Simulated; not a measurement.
Computed with PBE (plane waves to 420 eV, PAW).

Plane-averaged electrostatic potential energy along the normal, in eV from the highest filled level, for the (000-1) surface of wurtzite AlN, N-terminated, SH on every top atom (bottom of the slab: 3 H on 4 bottom sites):

| z (Å) | V (eV) |
|---|---|
| 3.67 | 5.88 |
| 3.95 | 5.88 |
| 4.24 | 5.88 |
| 4.52 | 5.88 |
| 4.80 | 5.88 |
| 5.08 | 5.88 |
| 5.37 | 5.88 |
| 5.65 | 5.88 |
| 5.93 | 5.88 |
| 6.21 | 5.87 |
| 6.50 | 5.84 |
| 6.78 | 5.79 |
| 7.06 | 5.66 |
| 7.34 | 5.36 |
| 7.62 | 4.64 |
| 7.91 | 2.95 |
| 8.19 | 2.59 |
| 8.47 | 2.42 |
| 8.75 | 0.14 |
| 9.04 | -3.01 |
| 9.32 | -5.00 |
| 9.60 | -6.23 |
| 9.88 | -9.32 |
| 10.17 | -11.88 |
| 10.45 | -9.64 |
| 10.73 | -4.14 |
| 11.01 | -0.39 |
| 11.30 | -1.28 |
| 11.58 | -4.30 |
| 11.86 | -6.12 |
| 12.14 | -7.26 |
| 12.43 | -10.63 |
| 12.71 | -12.87 |
| 12.99 | -9.63 |
| 13.27 | -3.63 |
| 13.56 | -0.70 |
| 13.84 | -2.18 |
| 14.12 | -5.19 |
| 14.40 | -6.64 |
| 14.69 | -7.77 |
| 14.97 | -11.16 |
| 15.25 | -12.95 |
| 15.53 | -9.21 |
| 15.81 | -3.39 |
| 16.10 | -0.88 |
| 16.38 | -2.63 |
| 16.66 | -5.61 |
| 16.94 | -6.93 |
| 17.23 | -8.17 |
| 17.51 | -11.62 |
| 17.79 | -13.08 |
| 18.07 | -9.00 |
| 18.36 | -3.28 |
| 18.64 | -1.11 |
| 18.92 | -3.05 |
| 19.20 | -6.05 |
| 19.49 | -7.48 |
| 19.77 | -9.79 |
| 20.05 | -13.32 |
| 20.33 | -13.43 |
| 20.62 | -8.16 |
| 20.90 | -2.78 |
| 21.18 | -2.44 |
| 21.46 | -6.52 |
| 21.75 | -10.65 |
| 22.03 | -12.13 |
| 22.31 | -9.35 |
| 22.59 | -4.45 |
| 22.87 | 0.15 |
| 23.16 | 2.11 |
| 23.44 | 2.89 |
| 23.72 | 3.22 |
| 24.00 | 3.36 |
| 24.29 | 3.42 |
| 24.57 | 3.45 |
| 24.85 | 3.46 |
| 25.13 | 3.47 |
| 25.42 | 3.47 |
| 25.70 | 3.47 |
| 25.98 | 3.48 |
| 26.26 | 3.48 |

Slab: 51 atoms, 14.3 Å thick at the start with caps and adatoms; k 4x4x1, smearing 0.025 eV, dipole-corrected; 8 atoms held, the rest relaxed; no symmetry held; spin-polarised, no spin-orbit, no U. The starting moment vanished. It is one candidate, not shown to be the stable structure of the face.

The surface cell has an area of 33.94 Å². What dipole along the normal does the step between the two vacuum levels imply?

the top vacuum level lies 2.41 eV below the bottom one; p = −ε₀ A ΔV (ε₀ = 0.005526 e/(V·Å)) gives 0.45 e·Å a cell.
